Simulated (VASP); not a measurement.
# KCl: energy against volume

KCl (rock salt, Fm-3m, 32.522 Å³/atom and stress up to 0.02 GPa in the relaxed cell, cube axes along x, y and z) under an equal strain ε along all three axes. PBE in VASP (plane waves, PAW), 480 eV, 8×8×8 Γ-centred mesh, Gaussian smearing 0.05 eV; ions are relaxed, or left where forces stay under 0.02 eV/Å, within the symmetry of each cell.

Here V stands for volume and E for E less E0.

```
volume (Å³/atom)  E less E0 (meV/atom)  pressure (GPa)
----------------  --------------------  --------------
29.6823                              ?               ?
30.6098                           6.97            1.13
31.0807                           3.95            0.81
31.5564                           1.81            0.51
32.0370                           0.51            0.24
32.5224                           0.00           -0.02
33.0126                           0.25           -0.26
33.5078                           1.20           -0.47
34.0079                           2.81           -0.68
34.5130                           5.07           -0.86
```

Problem. Using the third-order Birch-Murnaghan form, a cubic in V^(-2/3), estimate the missing E at V = 29.6823 from the other rows, showing the fit.

Solution. With u = V^(-2/3) - 0.0982, the rows have u = 0.0039942, 0.0029594, 0.0019402, 0.0009362, -0.0000527, -0.0010267, -0.0019865, -0.0029321, -0.0038638. Least squares gives E = 0.012 + 168.6·u + 388073·u² + 1483294·u³. Residuals (row less fit): -0.001, 0.002, -0.001, -0.001, -0.004, 0.004, 0.003, -0.007, 0.001; standard error 0.004 (degrees of freedom: 5). Its minimum lies at u = -0.0002175, so V0 = (0.0979825)^(-3/2) = 32.60. There d²E/du² = 774200 and d³E/du³ = 8900000, so B0 = (4/9) × 32.60^(-7/3) × 774200 × 0.160218 = 16.2 GPa (the last factor turns the table's units into GPa), and B0' = 4 + (2/3) × 0.0979825 × (8900000)/774200 = 4.8. B0' rests on the cubic coefficient alone and has a standard error of 0.1 from these residuals. At the withheld row, u = 0.0061122, so E = 0.012 + 168.6 × 0.0061122 + 388073 × 0.0061122² + 1483294 × 0.0061122³ = 15.879 meV/atom. The calculation gives 15.90 meV/atom, 0.021 meV/atom above the prediction (0.1 % of the range of E in the table). The row lies outside the fitted rows, so this is an extrapolation. The scatter of the fitted rows lies at the last printed digit.

The pressure column crosses zero at a smaller volume than the fitted V0, since the stress at a finite plane-wave cutoff carries a Pulay error, which makes the printed pressures slightly too low against the slope of E. Other structures, which can take over under pressure, weren't tried. The same form fitted to the pressure column gives B0' = 4.8; series where the two differ by over 0.4 aren't shown. Rows are the converged runs of the series near zero and its far end, less any whose ions stayed unrelaxed beside relaxed ones; series whose fitted rows scatter by over a few per cent of the range, as at a crossing or softening among them, aren't shown in this form.
